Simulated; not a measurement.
## One base run on V2O5 (Pmmn, 14 atoms in the cell) and variants with one or two settings moved

```
V2O5
1.0
    2.83528     0.00000     0.00000
    0.00000    11.16714     0.00000
    0.00000     0.00000     5.67486
V O
4 10
Direct
  0.50000   0.15700   0.35292
  0.50000   0.84300   0.35292
  0.00000   0.34300   0.64708
  0.00000   0.65700   0.64708
  0.50000   0.65998   0.84105
  0.50000   0.34002   0.84105
  0.00000   0.84002   0.15895
  0.00000   0.15998   0.15895
  0.50000   0.67540   0.40281
  0.50000   0.32460   0.40281
  0.00000   0.82460   0.59719
  0.00000   0.17540   0.59719
  0.50000   0.00000   0.40629
  0.00000   0.50000   0.59371
```

Base run A: PBE0, default PAW files made with PBE run with an electronic-structure code, self-consistent single point.

Its settings: basis.ecutwfc = 420 eV; kpoints.mp_grid.grid = 4 1 2; kpoints.mp_grid.shift = 0.5 0.5 0.5; hamiltonian.xc = pbe0; hamiltonian.pseudopotentials = {kind: paw} (the program's default PAW files); scf.occupations.method = fixed.

The starting cell comes from a database of computed structures (which also holds hypothetical and non-ambient phases and stackings), without a prior relaxation at this level. It is not the ambient phase α-V2O5, which shares the space group Pmmn but has a short vanadyl bond on each vanadium; here vanadium is six-coordinate without one. Its lattice was rescaled by a random factor within 2.5 % of one. In the base run, with a pressure of about -5 GPa the cell is away from its equilibrium volume at this level. The program's pressure includes its estimate of the finite-basis (Pulay) stress. The shifted mesh does not hold Γ, so a gap read on it misses any band edge there.

ΔF is the free energy per atom less that of run A. A dash stands where there is no value to compare (another energy zero or no entropy term, no result, no spin, no clean gap, or a mesh too coarse for one). Total energies depend on the potentials, the functional and any Hubbard or dispersion term, so they are compared only between runs that share all of them.

Run A gave: pressure (GPa) -4.73; largest force (eV/Å) 0.844; gap on the mesh (eV) 3.677; k-points 2.

Runs:
- B: hamiltonian.xc: pbe0 → pbesol [PBEsol]
- C: hamiltonian.xc: pbe0 → hse06 [HSE06]
- D: kpoints.mp_grid.grid: 4 1 2 → 3 1 2; kpoints.mp_grid.shift: 0.5 0.5 0.5 → default
- E: scf.convergence.dr2_threshold: default (1e-07 eV) → 0.0001 eV
- F: scf.mixing.algorithm: default (the program chose MSR1) → msr1
- G: scf.mixing.algorithm: default (the program chose MSR1) → anderson; scf.mixing.beta: default → 0.5

Task: What does run B change against A?

Result: The pressure goes from -4.73 to -1.39 GPa, the largest force goes from 0.844 to 0.369 eV/Å and the gap on the mesh goes from 3.677 to 1.652 eV.

Task: What does run C change against A?

Result: The pressure goes from -4.73 to -4.62 GPa, the largest force goes from 0.844 to 0.832 eV/Å and the gap on the mesh goes from 3.677 to 2.920 eV. The mesh is coarse: another one (run D) moves the pressure and the largest force by at least as much as this change of functional, so only the change of the gap is clear.

```csv
run,ΔF (meV/atom),pressure (GPa),largest force (eV/Å),gap on the mesh (eV),k-points
A,0.00,-4.73,0.844,3.677,2
B,–,-1.39,0.369,1.652,2
C,–,-4.62,0.832,2.920,2
D,8.8,-4.60,0.945,3.231,4
E,0.00,-4.73,0.844,3.676,2
F,0.00,-4.73,0.844,3.677,2
G,0.00,-4.73,0.844,3.676,2
```

Keys are those of the program.
